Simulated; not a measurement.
For AlB2-type AlB2, rVV10 (plane waves, PAW) gives:

- lattice constant a = 3.005 Å
- lattice parameter c = 3.295 Å
- bulk modulus = 172 GPa
- cohesive energy = 5.20 eV/atom

Q: What does r²SCAN+rVV10 (plane waves, PAW) give for the same quantities?

A: 
- lattice constant a: 2.991 Å (drops by 0.5 %)
- lattice parameter c: 3.266 Å (falls by 0.9 %)
- bulk modulus: 188 GPa (grows by 9.3 %)
- cohesive energy: 5.50 eV/atom (grows by 0.30 eV/atom)

For comparison: lattice constant a 3.006 Å (measured, 300 K, not corrected to a static lattice, Al-deficient sample, Al0.89B2; as tabulated in Loa et al. (2002), arXiv:cond-mat/0206051); lattice parameter c 3.255 Å (measured, 300 K, no zero-point or thermal correction, Al-deficient sample, Al0.89B2; as tabulated in Loa et al. (2002), arXiv:cond-mat/0206051); bulk modulus 170 ± 1 GPa (measured, 300 K, not corrected to a static lattice, Al-deficient sample, Al0.89B2; as tabulated in Loa et al. (2002), arXiv:cond-mat/0206051).

Changes are worked out from the printed values.

Unless a cell is named, each level is at its own relaxed cell (rVV10 8.59, r²SCAN+rVV10 8.44 Å³/atom).

The program's density-functional and Hartree–Fock values are scalar-relativistic unless marked +SOC, with PAW data made under PBE.

The program is a first-principles code.
